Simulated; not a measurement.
```yaml
crystal:
  lattice:
    - [2.68107, 1.54931, 4.41309]
    - [-2.59282, 1.48328, 4.38224]
    - [-0.01306, -3.17243, 4.44735]
  atoms:
    - { symbol: La, position: [0.25056, 0.24999, 0.25021] }
    - { symbol: La, position: [0.74944, 0.75001, 0.74979] }
    - { symbol: Al, position: [0.00000, 0.00000, 0.00000] }
    - { symbol: Al, position: [0.50000, 0.50000, 0.50000] }
    - { symbol: O, position: [0.75309, 0.74680, 0.29166] }
    - { symbol: O, position: [0.21328, 0.74879, 0.75113] }
    - { symbol: O, position: [0.70990, 0.24556, 0.79030] }
    - { symbol: O, position: [0.24691, 0.25320, 0.70834] }
    - { symbol: O, position: [0.78672, 0.25121, 0.24887] }
    - { symbol: O, position: [0.29010, 0.75444, 0.20970] }
```

No spin polarisation.

Calculations: PBE, PAW, 420 eV (no SOC), earlier PAW set. Settings: 8×8×8 k-points, 0.05 eV Fermi–Dirac smearing.

Question: Predict the valence-band top at Γ and band gap.

Answer: The valence-band top at Γ (three highest levels, from the VBM) is 0.00, -0.26, -0.35 eV and the band gap comes out as 3.88 eV.

The cells carry an imposed strain or load. No phonon test of stability was made. The cell was made from LaAlO₃ (space group R-3c, No. 167) by this change: strain tensor (xx, yy, zz, yz, xz, xy) = (−2.56, +0.03, +0.38, −1.06, +0.57, +1.22) %.
